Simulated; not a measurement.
Starting structure for a constructed model of the (0001) surface of hcp Co, ferromagnetic, a layer of Mg in place of the third plane (bottom of the slab: a bare face, its two planes held).

```yaml
crystal:
  lattice:
    - [2.49292, 0.00000, 0.00000]
    - [-1.24646, 2.15893, 0.00000]
    - [0.00000, 0.00000, 26.50000]
  atoms:
    - { symbol: Co, position: [0.66667, 0.33333, 0.30639] }
    - { symbol: Co, position: [0.33333, 0.66667, 0.38247] }
    - { symbol: Co, position: [0.66667, 0.33333, 0.45856] }
    - { symbol: Mg, position: [0.33333, 0.66667, 0.53804] }
    - { symbol: Co, position: [0.66667, 0.33333, 0.61753] }
    - { symbol: Co, position: [0.33333, 0.66667, 0.69361] }
```

Level of theory: PBE (plane waves to 420 eV, PAW).

Slab: 6 atoms, 10.3 Å thick at the start with caps and adatoms (thin: gaps and levels are the slab's own); k 17x17x1, smearing 0.1 eV, dipole-corrected; 2 atoms held, the rest relaxed; symmetry of the start imposed; spin-polarised, no spin-orbit, no U. Held atoms (counted from 1): 1, 2.

**Question.** Which atoms move most when this structure relaxes, how far, and what energy is gained?

**Answer.** the energy falls by 0.11 eV. Moves over a fifth of the largest (Å, atoms counted from 1):

| atom | Δx | Δy | Δz |
|---|---|---|---|
| Co5 | 0.00 | 0.00 | 0.27 |
| Co6 | 0.00 | 0.00 | 0.20 |
| Mg4 | 0.00 | 0.00 | 0.12 |

Path of the relaxation:

| step | E − E_final (eV) | largest force component (eV/Å) |
|---|---|---|
| 1 | 0.112 | 1.149 |
| 2 | 0.031 | 0.614 |
| 3 | 0.000 | 0.026 |
| 4 | 0.000 | 0.026 |
| 5 | 0.000 | 0.002 |
